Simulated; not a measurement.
Effect of tensor shear ε_xz = +0.80 % on In2HgTe4

Start from In₂HgTe₄ (space group I-4, No. 82; a = 6.231 Å, c = 12.405 Å). Axes: x, y, z lie along a, b, c of the conventional cell.

The change: a pure shear with ε_xz = ε_zx = 0.0080, atoms relaxed at fixed cell.

Computed with PBEsol (PAW, no SOC). Γ-centred 8×8×8 mesh, Fermi–Dirac width 0.05 eV.

The volume per atom hardly moves (34.41 Å³ against 34.40 Å³) and the space group goes from I-4 (No. 82) to P1 (No. 1). The shortest interatomic distance shrinks by 0.003 Å, from 2.805 Å to 2.802 Å and the energy rises by 0.6 meV/atom. The band gap falls by 0.01 eV, from 0.50 eV to 0.49 eV and the gap character stays direct at Γ. The electron mass changes from 0.096 mₑ along c, 0.047 mₑ across (at Γ) to 0.097 mₑ along z, 0.047 mₑ across (at Γ) and the valence-band top at Γ (three highest levels, from the VBM) goes from 0.00, 0.00, -0.28 eV to 0.00, -0.01, -0.29 eV. The valley order (the lowest conduction-band minima on the path, energy above the VBM, named in the base's zone) changes from Γ 0.50 eV; X (0, 0, 1/2) 0.85 eV; M (1/2, 1/2, 1/2) 0.97 eV to Γ 0.49 eV; X (1/2, 1/2, 0) 0.84 eV; X (0, 0, 1/2) 0.84 eV; M (1/2, 1/2, 1/2) 0.96 eV and the largest internal atomic displacement comes out as 0.017 Å. The stress (xx, yy, zz, yz, xz, xy; compression positive) is (0.01, 0.00, 0.00, -0.01, -0.32, 0.00) GPa.

Cost of the whole job for the changed cell (relaxation, final SCF and bands): roughly 10 core-minutes.

Spin-orbit coupling, missing from the scalar runs, can matter with Hg and Te. The cells carry an imposed strain or load. Effective masses come from finite differences of ±0.01 Å⁻¹. Whether these cells are dynamically stable was not tested. k-point labels follow each cell's own Brillouin zone.
